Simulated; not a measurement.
A periodic model of amorphous Hf22Si22O88 on silicon (001): the first 81 atoms (Si81) started as the crystal, and the film has two interfaces. Two of the film's oxygen atoms ended up inside the crystal, each between two silicon atoms. The film was packed at random, melted and quenched by ab initio MD while the crystal's atoms were held, annealed with the faces free, and all was then relaxed with DFT. The hot cell started wider than the set density and was brought back towards it in steps. It is a model cell: composition and starting density were chosen by hand. No dispersion term was used. The lateral cell is the crystal's; c was relaxed. The relaxation (PBE, scalar-relativistic without spin-orbit coupling (plane waves to 420 eV, PAW)) ran on the zone centre alone; on a 2×2×1 Γ-centred mesh force components of up to 0.28 eV/Å and stress components of up to 1.1 GPa stay. A PBE run seeded with moments lost them. It is one small, fast-quenched sample.

```
CELL_PARAMETERS angstrom
     11.60360     0.00000     0.00000
      0.00000    11.60360     0.00000
      0.00000     0.00000    26.22876
ATOMIC_POSITIONS crystal
  Si 0.16940 0.16176 0.00951
  Si 0.15902 0.51324 0.00839
  Si 0.22383 0.84475 0.01069
  Si 0.51047 0.15810 0.00356
  Si 0.51417 0.48600 0.01204
  Si 0.42920 0.82415 0.01574
  Si 0.85710 0.17736 0.00356
  Si 0.78623 0.50332 0.00965
  Si 0.84193 0.81583 0.00102
  Si 0.18655 0.00355 0.06434
  Si 0.15612 0.33577 0.05657
  Si 0.16075 0.67993 0.05892
  Si 0.50280 0.99245 0.05629
  Si 0.49676 0.31837 0.06159
  Si 0.47979 0.65512 0.06083
  Si 0.85225 0.99788 0.04652
  Si 0.83475 0.33515 0.05815
  Si 0.81433 0.66786 0.06111
  Si 0.00391 0.00965 0.10363
  Si 0.99642 0.34318 0.11126
  Si 0.98993 0.67599 0.10911
  Si 0.34849 0.00306 0.11518
  Si 0.32364 0.33087 0.11043
  Si 0.31896 0.66029 0.11491
  Si 0.67886 0.99062 0.10187
  Si 0.66650 0.32322 0.11089
  Si 0.64961 0.66107 0.11231
  Si 0.99783 0.16918 0.15939
  Si 0.99500 0.50695 0.16246
  Si 0.98664 0.85077 0.15491
  Si 0.33056 0.16815 0.16491
  Si 0.32555 0.49319 0.16576
  Si 0.33563 0.83196 0.16296
  Si 0.66848 0.15249 0.15909
  Si 0.65977 0.49135 0.16262
  Si 0.66343 0.83208 0.16007
  Si 0.16038 0.14992 0.21426
  Si 0.15661 0.47773 0.21566
  Si 0.15465 0.85067 0.20313
  Si 0.50082 0.16062 0.21289
  Si 0.49554 0.49220 0.21587
  Si 0.50105 0.82827 0.21468
  Si 0.83321 0.15983 0.21190
  Si 0.82766 0.49455 0.21400
  Si 0.82892 0.83325 0.21217
  Si 0.16141 0.98540 0.26952
  Si 0.14987 0.31338 0.26523
  Si 0.13154 0.63867 0.26794
  Si 0.49492 0.99460 0.26528
  Si 0.49844 0.32333 0.26622
  Si 0.51282 0.66051 0.26644
  Si 0.83191 0.99717 0.26570
  Si 0.82282 0.32337 0.26521
  Si 0.82658 0.66426 0.26322
  Si 0.99351 0.98822 0.32206
  Si 0.98517 0.32316 0.31890
  Si 0.97569 0.66426 0.32175
  Si 0.33234 0.98226 0.32024
  Si 0.32196 0.31918 0.31123
  Si 0.36226 0.66686 0.32438
  Si 0.66242 0.99961 0.31487
  Si 0.66100 0.32118 0.32104
  Si 0.67369 0.65744 0.32067
  Si 0.98239 0.15909 0.37290
  Si 0.97927 0.49526 0.36694
  Si 0.98804 0.82414 0.37868
  Si 0.31579 0.15691 0.36542
  Si 0.33120 0.48582 0.36094
  Si 0.34753 0.82390 0.38119
  Si 0.64842 0.15272 0.37449
  Si 0.67304 0.48671 0.37357
  Si 0.67626 0.83512 0.36376
  Si 0.15424 0.12268 0.41787
  Si 0.15740 0.51180 0.40547
  Si 0.16578 0.79089 0.42237
  Si 0.46917 0.18932 0.42063
  Si 0.49432 0.46084 0.41184
  Si 0.52772 0.83655 0.42308
  Si 0.81656 0.13313 0.42417
  Si 0.83450 0.50798 0.43133
  Si 0.81672 0.85865 0.42991
  Hf 0.60517 0.65015 0.59281
  Hf 0.60725 0.67316 0.83171
  Hf 0.34530 0.25752 0.72569
  Hf 0.75881 0.88174 0.67098
  Hf 0.72736 0.55642 0.69424
  Hf 0.57304 0.44114 0.78561
  Hf 0.27284 0.25176 0.53596
  Hf 0.55875 0.07492 0.67456
  Hf 0.70005 0.93422 0.89544
  Hf 0.28703 0.54916 0.81809
  Hf 0.89638 0.03157 0.59528
  Hf 0.50474 0.36978 0.62024
  Hf 0.04996 0.44847 0.51587
  Hf 0.77043 0.24706 0.68084
  Hf 0.78164 0.39444 0.87907
  Hf 0.20959 0.99333 0.92487
  Hf 0.32763 0.02973 0.61585
  Hf 0.32470 0.27634 0.85169
  Hf 0.50091 0.04138 0.52191
  Hf 0.96754 0.12139 0.88410
  Hf 0.02760 0.89480 0.72684
  Hf 0.16508 0.99385 0.51467
  Si 0.02211 0.55951 0.72231
  Si 0.02008 0.31688 0.62063
  Si 0.06285 0.36425 0.71310
  Si 0.20104 0.69708 0.52968
  Si 0.46971 0.84744 0.92876
  Si 0.95534 0.61381 0.94275
  Si 0.14567 0.08139 0.81027
  Si 0.76890 0.18599 0.53402
  Si 0.39679 0.52163 0.51642
  Si 0.34245 0.87609 0.82665
  Si 0.20796 0.64761 0.72136
  Si 0.68896 0.18639 0.96144
  Si 0.70684 0.72764 0.48843
  Si 0.85737 0.86582 0.81089
  Si 0.73538 0.19465 0.80874
  Si 0.32564 0.75488 0.62880
  Si 0.37680 0.42381 0.95082
  Si 0.33709 0.21972 0.96862
  Si 0.04586 0.33202 0.83179
  Si 0.03514 0.67073 0.83133
  Si 0.51456 0.09055 0.80666
  Si 0.80027 0.42865 0.58672
  O  0.79770 0.40936 0.64999
  O  0.70184 0.71575 0.65456
  O  0.75035 0.55180 0.57259
  O  0.84945 0.88393 0.74865
  O  0.10103 0.03061 0.75396
  O  0.25292 0.17886 0.79293
  O  0.60808 0.24666 0.65295
  O  0.94271 0.41874 0.85493
  O  0.60588 0.92308 0.69849
  O  0.89676 0.60187 0.69905
  O  0.78414 0.19249 0.75168
  O  0.34640 0.87233 0.89713
  O  0.77643 0.91227 0.59734
  O  0.19916 0.11206 0.57856
  O  0.69376 0.31217 0.93119
  O  0.50198 0.02424 0.60411
  O  0.32418 0.64159 0.51399
  O  0.29639 0.65526 0.67140
  O  0.64499 0.60864 0.75937
  O  0.15502 0.98312 0.43588
  O  0.66368 0.31542 0.82275
  O  0.74073 0.80106 0.83266
  O  0.22036 0.75384 0.58558
  O  0.17039 0.16522 0.48042
  O  0.94775 0.73591 0.97378
  O  0.64953 0.50472 0.99378
  O  0.30730 0.88462 0.65209
  O  0.04971 0.98370 0.91565
  O  0.50956 0.14570 0.74870
  O  0.09548 0.60536 0.53240
  O  0.14738 0.77955 0.72561
  O  0.67516 0.39903 0.72880
  O  0.17284 0.66147 0.84351
  O  0.37010 0.43283 0.88669
  O  0.89982 0.44742 0.48124
  O  0.53263 0.94807 0.46234
  O  0.48555 0.51110 0.56523
  O  0.41362 0.37538 0.68011
  O  0.16520 0.64543 0.42781
  O  0.13803 0.41923 0.45325
  O  0.94966 0.93714 0.66266
  O  0.82453 0.99885 0.44500
  O  0.65555 0.07776 0.81994
  O  0.83983 0.52469 0.94765
  O  0.40741 0.24693 0.58200
  O  0.94290 0.41367 0.58294
  O  0.94459 0.19639 0.95293
  O  0.18096 0.40482 0.82791
  O  0.45958 0.58627 0.81416
  O  0.63890 0.13454 0.52461
  O  0.22962 0.97668 0.83849
  O  0.49923 0.32511 0.42877
  O  0.83607 0.21858 0.85031
  O  0.37169 0.12359 0.67696
  O  0.01302 0.98055 0.54703
  O  0.57600 0.72892 0.45815
  O  0.96114 0.64884 0.88281
  O  0.19597 0.32159 0.70737
  O  0.93227 0.20349 0.63072
  O  0.54276 0.96706 0.92049
  O  0.12020 0.32254 0.57177
  O  0.67213 0.52264 0.85217
  O  0.17071 0.80860 0.49034
  O  0.27589 0.51135 0.97237
  O  0.10570 0.71898 0.21778
  O  0.74401 0.07775 0.66269
  O  0.00249 0.58409 0.78530
  O  0.41395 0.16121 0.48036
  O  0.45749 0.96368 0.81200
  O  0.45546 0.73519 0.60627
  O  0.73656 0.08596 0.92066
  O  0.86269 0.97853 0.84773
  O  0.24584 0.70296 0.29115
  O  0.33492 0.97038 0.53880
  O  0.05744 0.53255 0.96416
  O  0.98712 0.80147 0.81133
  O  0.73505 0.31955 0.56044
  O  0.40500 0.37015 0.78588
  O  0.78411 0.62649 0.45659
  O  0.47741 0.52485 0.46667
  O  0.01526 0.30775 0.76813
  O  0.28847 0.16144 0.90940
  O  0.46675 0.18607 0.84598
  O  0.30581 0.41577 0.52102
  O  0.75488 0.84134 0.95242
  O  0.81947 0.21634 0.47523
  O  0.54740 0.75659 0.89299
  O  0.59363 0.51930 0.64569
```

Bonds are counted up to Si-Si 2.60 Å, Si-Hf 2.89 Å, Si-O 1.96 Å, Hf-Hf 3.34 Å, Hf-O 2.74 Å, O-O 1.58 Å. Two cations that share two anions don't count as bonded, nor two that share one unless they lie closer than Si-Si 2.38 Å, Si-Hf 2.81 Å, Hf-Hf 3.25 Å. Bonds from atoms of the crystal to atoms of the film: 29 Si-O, 7 Si-Si, 1 Si-Hf.

At PBE the highest filled and lowest empty level of the cell lie 0.82 eV apart on a 2×2×1 Γ-centred mesh and 0.83 eV at the zone centre alone. Single points at the zone centre follow on the same geometry (r2SCAN at 500 eV; exact exchange cut at the cell's faces). Shares are charges in the atoms' smoothed Voronoi cells, summed over 1 Å slices within the crystal's planes.

**Question.** What gap do r2SCAN and HSE06 give at the zone centre, and where do the two edge levels lie?

**Answer.** 
```
functional  gap at the zone centre (eV)  share of the highest filled level in the crystal's slices  share of the lowest empty level there
----------  ---------------------------  ---------------------------------------------------------  -------------------------------------
PBE                                0.83                                                       0.89                                   0.93
r2SCAN                             1.03                                                       0.87                                   0.94
HSE06                              1.46                                                       0.85                                   0.94
```
At HSE06 the highest filled level lies in the crystal and the lowest empty one in the crystal. With both there, this is a gap of the thin crystal layer with its faces and the two oxygen atoms inside it, not of the bulk crystal.
